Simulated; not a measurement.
**Ru, response to strain**

The reference is Ru in the hcp (Mg type) structure (space group P6_3/mmc, No. 194; relaxed with 0.1 eV smearing).

```
Ru
1.0
    2.70429     0.00000     0.00000
   -1.35214     2.34198     0.00000
    0.00000     0.00000     4.26291
Ru
2
Direct
  0.66667   0.33333   0.75000
  0.33333   0.66667   0.25000
```

Cartesian axes are those of the cell as printed.

Strains are applied to the cell and any free atomic positions relax.

The values are results of r2SCAN (plane waves to 500 eV, PAW, no SOC), not measurements.

Candidates:
(a) uniaxial strain ε_xx = +0.50 %
(b) uniaxial strain ε_xx = +2.50 %
(c) uniaxial strain ε_xx = +1.00 %

Notes on the quantities. energy relative to the base: free energy F.

Problem. Estimate the energy of each relative to the base, in meV/atom, with the other cell strains held at zero. List them highest first.

Solution. (b) uniaxial strain ε_xx = +2.50 % (+15 meV/atom), (c) uniaxial strain ε_xx = +1.00 % (+2.5 meV/atom), (a) uniaxial strain ε_xx = +0.50 % (+0.6 meV/atom)

Whether these cells are dynamically stable was not tested. The final runs are not spin-polarised.

The program is a quantum-chemistry and plane-wave code.
